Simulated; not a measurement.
A 108-atom cell of Al on the Ti site in anatase TiO2, charge −1, off equilibrium (a step of a relaxation). All values below come from PBE, PAW (plane waves to 420 eV). 2×2×2 shifted k-points, no spin polarisation. The relaxation began from host sites, with small random moves.

```
108
Lattice="11.396 0.000 0.000 0.000 11.396 0.000 0.000 0.000 9.701" Properties=species:S:1:pos:R:3 pbc="T T T"
Al    -0.011     0.004     0.059
Ti    -0.013     1.841     2.424
Ti     1.933     0.045     7.295
Ti     1.906     1.903     4.846
O     -0.017    -0.027     2.054
O     -0.029    -0.048     7.720
O      0.033     1.914     0.470
O     -0.006     1.898     4.435
O      1.908     0.000     5.272
O      1.896    -0.059     9.267
O      1.886     1.953     2.824
O      1.939     1.931     6.821
Ti    -0.043     3.794     0.042
Ti     0.007     5.702     2.422
Ti     1.908     3.801     7.273
Ti     1.899     5.700     4.841
O      0.007     3.794     2.004
O     -0.006     3.805     7.696
O     -0.008     5.694     0.425
O      0.000     5.694     4.436
O      1.899     3.791     5.268
O      1.892     3.803     9.276
O      1.906     5.702     2.844
O      1.903     5.698     6.845
Ti    -0.019     7.543     0.018
Ti    -0.029     9.461     2.463
Ti     1.893     7.592     7.274
Ti     1.899     9.501     4.842
O      0.009     7.597     2.004
O      0.006     7.603     7.702
O     -0.022     9.452     0.456
O     -0.003     9.488     4.427
O      1.896     7.602     5.280
O      1.908     7.594     9.278
O      1.929     9.451     2.822
O      1.857     9.519     6.817
Ti     3.781    -0.029     0.050
Ti     3.805     1.899     2.432
Ti     5.693    -0.006     7.271
Ti     5.702     1.898     4.843
O      3.798     0.002     1.994
O      3.802    -0.007     7.693
O      3.807     1.903     0.421
O      3.793     1.894     4.423
O      5.698    -0.006     5.279
O      5.705    -0.001     9.284
O      5.697     1.896     2.856
O      5.696     1.893     6.859
Ti     3.790     3.800     0.001
Ti     3.801     5.697     2.434
Ti     5.705     3.802     7.271
Ti     5.700     5.695     4.842
O      3.793     3.793     2.007
O      3.794     3.802     7.705
O      3.798     5.705     0.428
O      3.790     5.697     4.426
O      5.701     3.796     5.265
O      5.705     3.801     9.273
O      5.691     5.702     2.852
O      5.704     5.697     6.860
Ti     3.798     7.597    -0.009
Ti     3.792     9.500     2.420
Ti     5.698     7.591     7.281
Ti     5.698     9.502     4.843
O      3.806     7.598     2.008
O      3.791     7.596     7.701
O      3.795     9.490     0.418
O      3.796     9.505     4.425
O      5.704     7.599     5.266
O      5.696     7.606     9.278
O      5.705     9.492     2.850
O      5.697     9.489     6.850
Ti     7.548     0.032     0.010
Ti     7.605     1.904     2.425
Ti     9.470     0.051     7.259
Ti     9.495     1.896     4.842
O      7.594     0.006     2.008
O      7.589     0.000     7.694
O      7.595     1.908     0.421
O      7.598     1.904     4.420
O      9.503     0.006     5.271
O      9.525     0.052     9.273
O      9.495     1.841     2.833
O      9.472     1.901     6.908
Ti     7.605     3.797     0.004
Ti     7.598     5.703     2.433
Ti     9.491     3.797     7.269
Ti     9.502     5.691     4.853
O      7.602     3.803     1.996
O      7.603     3.797     7.691
O      7.598     5.706     0.418
O      7.592     5.698     4.435
O      9.501     3.798     5.265
O      9.500     3.792     9.284
O      9.490     5.699     2.842
O      9.489     5.695     6.857
Ti     7.605     7.595    -0.005
Ti     7.602     9.494     2.418
Ti     9.499     7.597     7.284
Ti     9.494     9.497     4.842
O      7.604     7.603     2.006
O      7.603     7.591     7.694
O      7.596     9.488     0.425
O      7.597     9.504     4.422
O      9.500     7.591     5.279
O      9.497     7.605     9.274
O      9.437     9.494     2.853
O      9.443     9.474     6.839
```

### Question
Which atoms (counted from 1) feel the largest forces, and how much energy is released by the end of this relaxation?

### Answer

```json
[
 {"atom": "Ti75", "Fx": "1.46", "Fy": "-1.00", "Fz": "1.70", "size (eV/Å)": "2.45"},
 {"atom": "Ti25", "Fx": "0.36", "Fy": "2.02", "Fz": "-0.36", "size (eV/Å)": "2.08"},
 {"atom": "Ti73", "Fx": "1.84", "Fy": "-0.56", "Fz": "-0.36", "size (eV/Å)": "1.96"},
 {"atom": "Ti3", "Fx": "-1.53", "Fy": "-0.80", "Fz": "0.46", "size (eV/Å)": "1.79"},
 {"atom": "Ti26", "Fx": "0.30", "Fy": "0.65", "Fz": "-1.44", "size (eV/Å)": "1.60"}
]
```
Relaxation lowers the energy by 0.90 eV.
